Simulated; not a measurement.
Consider the following.

End structure of a slab of composition Si4Cl (10 atoms a cell, 14.4 Å from the lowest to the highest atom), built from the crystal Si of space group 227, at the in-plane lattice given:

```yaml
crystal:
  lattice:
    - [3.83959, 0.00000, 0.00000]
    - [1.91979, 3.32518, 0.00000]
    - [0.00000, 0.00000, 32.50000]
  atoms:
    - { symbol: Si, position: [0.33333, 0.33333, 0.30846] }
    - { symbol: Si, position: [0.66667, 0.66667, 0.33250] }
    - { symbol: Si, position: [0.66667, 0.66667, 0.40532] }
    - { symbol: Si, position: [0.00000, 0.00000, 0.42993] }
    - { symbol: Si, position: [0.00000, 0.00000, 0.50265] }
    - { symbol: Si, position: [0.33333, 0.33333, 0.52726] }
    - { symbol: Si, position: [0.33333, 0.33333, 0.60007] }
    - { symbol: Si, position: [0.66667, 0.66667, 0.62412] }
    - { symbol: Cl, position: [0.33333, 0.33333, 0.24461] }
    - { symbol: Cl, position: [0.66667, 0.66667, 0.68796] }
```

Set-up: 10 atoms; mesh 6x6x1; 0.025 eV smearing; dipole correction on; single point; on the structure that PBE left; no spin, no spin-orbit, no U.

Task: Give the gap of the slab on its k-mesh at the level the program with r2SCAN, at the PBE geometry.

Result: 1.08 eV

Task: Predict the highest filled level below the top vacuum level from r2SCAN, at the PBE geometry.

Result: 5.89 eV
